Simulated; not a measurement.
A thermal frame of Al3Sc (Cu3Au type, fully ordered), cell Sc8Al24, started from the crystal [in the run: it stayed crystalline; mean temperature 308 K (target 300 K); density 2.98 g/cm³], from MD with PBE at 300 K. All values below come from PBE (plane waves, PAW).

| Item | Value |
|---|---|
| plane-wave cutoff | 420 eV |
| k-points | 2x2x2 mesh shifted by half a step |
| Fermi-Dirac width | 0.086 eV |
| spin | not polarised; no spin-orbit coupling |

A check of the k-sampling: on the last frame of the same run a denser mesh moved the PBE forces by 0.023 eV/Å rms, the static pressure by -0.08 GPa and the free energy by 9 meV/atom.

```yaml
crystal:
  lattice:
    - [8.25236, 0.00000, 0.00000]
    - [0.00000, 8.25236, 0.00000]
    - [0.00000, 0.00000, 8.25236]
  atoms:
    - { symbol: Al, position: [0.02047, 0.24812, 0.24888] }
    - { symbol: Al, position: [0.26229, 0.01373, 0.24804] }
    - { symbol: Al, position: [0.27144, 0.23343, 0.99354] }
    - { symbol: Sc, position: [0.01386, 0.98847, 0.99805] }
    - { symbol: Al, position: [0.00729, 0.25327, 0.76387] }
    - { symbol: Al, position: [0.26775, 0.00000, 0.76149] }
    - { symbol: Al, position: [0.26721, 0.25368, 0.50644] }
    - { symbol: Sc, position: [0.00837, 0.00410, 0.49946] }
    - { symbol: Al, position: [0.99200, 0.74604, 0.25305] }
    - { symbol: Al, position: [0.25591, 0.48459, 0.25343] }
    - { symbol: Al, position: [0.26332, 0.72967, 0.99602] }
    - { symbol: Sc, position: [0.01014, 0.50336, 0.01006] }
    - { symbol: Al, position: [0.00715, 0.75493, 0.73821] }
    - { symbol: Al, position: [0.26940, 0.48722, 0.75128] }
    - { symbol: Al, position: [0.25256, 0.74334, 0.49430] }
    - { symbol: Sc, position: [0.00800, 0.49867, 0.50594] }
    - { symbol: Al, position: [0.50037, 0.24602, 0.25502] }
    - { symbol: Al, position: [0.75412, 0.01860, 0.26139] }
    - { symbol: Al, position: [0.77125, 0.24543, 0.00061] }
    - { symbol: Sc, position: [0.51446, 0.99008, 0.99500] }
    - { symbol: Al, position: [0.52281, 0.23509, 0.73771] }
    - { symbol: Al, position: [0.76061, 0.99675, 0.73177] }
    - { symbol: Al, position: [0.76505, 0.24602, 0.49931] }
    - { symbol: Sc, position: [0.50881, 0.98355, 0.50451] }
    - { symbol: Al, position: [0.51016, 0.73171, 0.24302] }
    - { symbol: Al, position: [0.75570, 0.50328, 0.25270] }
    - { symbol: Al, position: [0.76041, 0.75140, 0.98466] }
    - { symbol: Sc, position: [0.50884, 0.48974, 0.99136] }
    - { symbol: Al, position: [0.50712, 0.75147, 0.75049] }
    - { symbol: Al, position: [0.76399, 0.49473, 0.74078] }
    - { symbol: Al, position: [0.75676, 0.76065, 0.48981] }
    - { symbol: Sc, position: [0.51635, 0.49664, 0.49992] }
```

**Question.** Give the forces on atoms 2, 3, 4, 5, 7, 8, 10, 11, 13, 14, 22, 24, 25, 27, 28, 29 (eV/Å), the static pressure (no kinetic part).

**Answer.** 
```
atom              Fx Fy Fz
----  --------------------
Al2    -0.061 -0.875 0.220
Al3     -0.357 0.511 0.142
Sc4     -0.208 0.313 0.167
Al5    0.249 -0.220 -0.447
Al7   -0.251 -0.432 -0.004
Sc8    0.653 -0.085 -0.075
Al10    0.252 0.459 -0.044
Al11    -0.088 0.644 0.203
Al13    0.195 -0.358 0.429
Al14   -0.438 0.261 -0.112
Al22    0.192 -0.038 0.936
Sc24   -0.513 0.824 -0.671
Al25    -0.120 0.612 0.084
Al27   -0.040 -0.327 0.333
Sc28     0.545 0.011 0.287
Al29   0.081 -0.623 -0.147
```
static pressure (no kinetic part): -0.30 GPa
